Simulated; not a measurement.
AlN: pressure series

The parent structure is AlN in the rock salt structure (space group Fm-3m, No. 225; a model cell, its experimental status unchecked).

```cif
data_Al4N4
_chemical_formula_sum 'Al4 N4'
_space_group_name_H-M_alt 'Fm-3m'
_space_group_IT_number 225
_space_group_name_Hall '-F 4 2 3'
_cell_length_a 4.07055
_cell_length_b 4.07055
_cell_length_c 4.07055
_cell_angle_alpha 90.000
_cell_angle_beta 90.000
_cell_angle_gamma 90.000
loop_
_atom_site_label
_atom_site_type_symbol
_atom_site_symmetry_multiplicity
_atom_site_Wyckoff_symbol
_atom_site_fract_x
_atom_site_fract_y
_atom_site_fract_z
_atom_site_occupancy
Al1 Al 4 a 0.00000 0.00000 0.00000 1
N1 N 4 b 0.50000 0.50000 0.50000 1
```
(The calculation used a cell of 2 atoms; values per cell refer to that cell.)

Cell and atoms are relaxed at each pressure.

Method: PBE, PAW, cutoff 420 eV, no spin-orbit coupling.

Candidates:
(a) pressure −1 GPa
(b) pressure 10 GPa
(c) pressure 0.7 GPa
(d) pressure 7.5 GPa
(e) pressure 0.3 GPa

Base values:

Smallest direct gap: 5.38 eV

Q: Order them by smallest direct gap, lowest first.

A: (a) pressure −1 GPa (5.32 eV), (e) pressure 0.3 GPa (5.40 eV), (c) pressure 0.7 GPa (5.42 eV), (d) pressure 7.5 GPa (5.78 eV), (b) pressure 10 GPa (5.91 eV)

Load acts through the strain it causes; cell and atoms are relaxed under it. No phonon test of stability was made. Competing high-pressure phases were not computed. The base started in P3_121 and relaxed to Fm-3m at this level. This is not the structure that AlN has at room temperature and ambient pressure.
